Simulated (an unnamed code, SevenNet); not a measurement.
## AlB2-type ZrB2, elastic constant C33

Reference value: 441 GPa (measured, room temperature, not corrected to a static lattice; as tabulated in Zhang et al. (2020), arXiv:1911.03307).

Task: What do SevenNet-0, SevenNet-l3i5, LDA, PBE, PBEsol, r²SCAN give, and how far is each from the reference?

Result: 
| level (code) | value (GPa) | cell (Å³/atom) | difference (%) |
|---|---|---|---|
| SevenNet-0 (SevenNet) | 353 | 10.36 | -20.0 |
| SevenNet-l3i5 (SevenNet) | 433 | 10.36 | -1.8 |
| LDA (unnamed code) | 472 | 9.88 | +7.0 |
| PBE (unnamed code) | 432 | 10.28 | -2.0 |
| PBEsol (unnamed code) | 454 | 10.07 | +2.9 |
| r²SCAN (unnamed code) | 442 | 10.28 | +0.2 |

The reference is not for a static lattice or low temperature, so close values are not ranked against it.

The measured value isn't corrected to a static lattice, so vibrations enter the comparison. A static lattice is as a rule stiffer than a warm one, by over a tenth in soft solids.  Each level is taken at its own relaxed cell. Cutoffs differ between the levels. The unnamed code's density-functional and Hartree–Fock values are scalar-relativistic unless marked +SOC, with PAW data made under PBE.

Machine-learned potentials (SevenNet-0, SevenNet-l3i5) are trained on DFT data, which may include these solids.

Differences are worked out from the printed values.

The unnamed code is a first-principles code.
